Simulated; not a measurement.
How the enthalpy of formation of SiSe2 (model structure, started from the 2H-MoS2 type, P6₃/mmc, No. 194, 6 atoms in the cell) moves with the method

No measured value is used here.

```
level (code)         value (eV/atom)
-------------------  ---------------
PBE                   0.064
PBEsol               -0.004
PBE-D3(BJ)            0.011
```

Each level is taken at its own relaxed cell. The program's density-functional and Hartree–Fock values are scalar-relativistic unless marked +SOC, with PAW data made under PBE.

A model structure was made by putting elements into a prototype or built by hand; it is no filed structure, need not be a known phase, and can be a saddle point held by its symmetry.

The program is a code for electronic structure.
